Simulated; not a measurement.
A structure of (Ba,Sr)TiO3 alloy cell BaSrTi2O6 (tetragonal polar perovskite start) off equilibrium:

```xyz
40
Lattice="-0.0002 -0.0002 8.2726 3.9582 7.9170 -0.0003 -7.9161 -0.0004 4.1365" Properties=species:S:1:pos:R:3 pbc="T T T"
Ti    -1.9554     1.9588     6.4595
Ti    -1.9573     1.9561     2.3802
Ti    -1.9870     5.9614     6.4670
Ti    -1.9684     5.9509    10.6476
Ti    -5.9684     1.9723     6.4889
Ti    -5.9506     1.9428    10.6258
Ti     1.9928     5.9539     6.4658
Ti     1.9728     5.9610     2.3763
Sr    -3.9661    -0.0034     4.4384
Ba    -3.9540     0.0059     8.4940
Ba    -3.9619     3.9530     4.3630
Ba    -3.9540     3.9501     8.4988
Sr     0.0007    -0.0069     0.3084
Sr     0.0027    -0.0042     4.4392
Sr     0.0092     3.9648     4.4409
Ba    -0.0034     3.9637     8.4965
O     -3.9622     1.9465     6.2894
O     -3.9540     1.9560    10.4792
O     -3.9640     5.9637     6.3016
O     -3.9560     5.9640    10.4342
O     -0.0027     1.9411     2.1531
O      0.0023     1.9622     6.2549
O     -0.0017     5.9645     6.2498
O     -0.0016     5.9709     2.2160
O     -1.9665    -0.0005     6.2340
O     -1.9475    -0.0004     2.1843
O     -1.9453     3.9588     6.2685
O     -1.9550     3.9619    10.4990
O     -5.9517     0.0000     6.2652
O     -5.9732     0.0013    10.4249
O      1.9453     3.9580     6.2896
O      1.9547     3.9590     2.2035
O     -1.9283     1.9327     8.3043
O     -1.9228     1.9338     4.2052
O     -2.0020     5.9708     8.3129
O     -1.9736     6.0052     4.2040
O     -6.0075     1.9551     8.3260
O     -5.9705     1.9106     4.1898
O      2.0019     5.9894     8.3115
O      1.9680     5.9756     4.2062
```

Level of theory: PBE (plane waves to 420 eV, PAW). Spin–orbit coupling is left out; the runs are not spin-polarised. Its k-point mesh 3×3×3, Fermi–Dirac width 0.01 eV.

Task: What forces act on the atoms (eV/Å, in the order given), and what is the pressure?

Result: 
```
atom      Fx      Fy      Fz
----  ------  ------  ------
Ti1    0.035  -0.059   0.108
Ti2    0.037  -0.049   0.232
Ti3   -0.006   0.059   0.143
Ti4    0.003   0.049   0.221
Ti5   -0.047  -0.037   0.190
Ti6   -0.020  -0.075   0.160
Ti7    0.015   0.033   0.113
Ti8   -0.006   0.059   0.250
Sr9    0.008  -0.001  -0.004
Ba10  -0.009   0.010  -0.035
Ba11   0.004  -0.011  -0.048
Ba12  -0.005   0.003  -0.029
Sr13   0.007   0.004   0.001
Sr14  -0.007   0.011  -0.018
Sr15   0.002  -0.007  -0.006
Ba16   0.002  -0.003  -0.035
O17    0.011   0.035   0.026
O18   -0.004   0.043  -0.016
O19    0.012  -0.054  -0.010
O20   -0.016  -0.054  -0.011
O21    0.006   0.030  -0.016
O22   -0.016   0.039   0.051
O23   -0.006  -0.022   0.065
O24   -0.002  -0.014  -0.049
O25   -0.025   0.017   0.056
O26   -0.022  -0.011  -0.033
O27   -0.030  -0.004   0.027
O28   -0.032   0.007  -0.025
O29    0.023  -0.011   0.039
O30    0.022  -0.001  -0.009
O31    0.031   0.024   0.030
O32    0.031   0.003  -0.017
O33   -0.047   0.051  -0.173
O34   -0.066   0.065  -0.146
O35    0.045  -0.058  -0.195
O36   -0.030  -0.069  -0.134
O37    0.087   0.029  -0.190
O38    0.017   0.084  -0.172
O39   -0.036  -0.045  -0.180
O40    0.030  -0.070  -0.162
```

Pressure: -1.48 GPa.
